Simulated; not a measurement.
A computed series for hypothetical R3c PbZrO3: pressure series

The parent structure is PbZrO3 (space group R3c, No. 161; a = 5.912 Å, c = 14.697 Å (hexagonal axes); a hypothetical phase, not in the database extracts checked).

Cell and atoms are relaxed at each pressure.

Levels (PAW): PBE (420 eV, no SOC); PBEsol (420 eV, no spin-orbit coupling).

The base cell above is that of PBE; each level relaxes its own structures.

| case | shift of the gap caused by the change, PBE | shift of the gap caused by the change, PBEsol |
|---|---|---|
| pressure −2 GPa | +0.08 eV | +0.04 eV |
| pressure −1 GPa | +0.03 eV | +0.02 eV |
| pressure 0.3 GPa | -0.01 eV | 0.00 eV |
| pressure 0.7 GPa | -0.02 eV | -0.01 eV |
| pressure 1.5 GPa | -0.03 eV | -0.03 eV |
| pressure 3 GPa | -0.06 eV | -0.05 eV |
| pressure 5 GPa | -0.09 eV | -0.08 eV |
| pressure 7.5 GPa | -0.12 eV | -0.11 eV |
| pressure 10 GPa | -0.15 eV | -0.14 eV |

The two levels differ by at most about 0.04 eV. They put the cases in the same order.

Spin-orbit coupling, missing from the scalar runs, can matter with Pb. Load acts through the strain it causes; cell and atoms are relaxed under it. Stability against distortions was not tested. No other phases were tried under pressure.
